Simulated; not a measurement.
## Worked sum: energy of one form of ZrO2 over another

We look at the energy of one form of ZrO2 over another. The value is E(A) − E(B), in meV per atom.

A: ZrO2 (fluorite, Fm-3m), 3 atoms in the cell, held in its cubic symmetry. At 0 K this form is no minimum: its oxygens shift without a barrier towards the tetragonal form B. Conventional cell: a = 5.1159 Å, b = 5.1159 Å, c = 5.1159 Å, α = 90.00°, β = 90.00°, γ = 90.00°.

B: ZrO2 (P4₂/nmc), 6 atoms in the cell.
```
CELL_PARAMETERS angstrom
      3.62081     0.00000     0.00000
      0.00000     3.62081     0.00000
      0.00000     0.00000     5.28417
ATOMIC_POSITIONS crystal
  Zr 0.00000 0.00000 0.00000
  Zr 0.50000 0.50000 0.50000
  O  0.00000 0.50000 0.30749
  O  0.00000 0.50000 0.80749
  O  0.50000 0.00000 0.19251
  O  0.50000 0.00000 0.69251
```

Method: PAW, neutral cells at 0 K with nuclei at rest, on structures from PBE. The program runs with its PAW set soft_1. Other levels take these structures. The lattices are those relaxed with PBE, so at other levels the solids can be strained, which adds to the spread. A dispersion term (D3(BJ), or D4 for r2SCAN) was computed beside these levels and is taken off wherever the name lacks it. Space groups of crystals are read within 0.01 Å.

Total energies of the cells in eV, at zero smearing width. They compare only within one column; the weights balance every element.

```tsv
cell	atoms	weight	PBE	PBEsol
A: ZrO2 (fluorite)	3	+2	-5323.85431	-5255.63627
B: ZrO2 (P4₂/nmc)	6	−1	-10647.91969	-10511.39191
```

PBE: 2 × (-5323.85431) − (-10647.91969) = 0.211 eV; dividing by 6 atoms gives 35 meV/atom.

PBEsol: 2 × (-5255.63627) − (-10511.39191) = 0.119 eV; dividing by 6 atoms gives 20 meV/atom.

What follows from the PBE value: Against the thermal energy at 300 K, k_BT = 25.9 meV, the difference of 35.2 meV per atom is 1.4 k_BT. To turn the order at 1000 K, where k_BT = 86.2 meV, the higher one would need 0.41 k_B per atom more entropy.
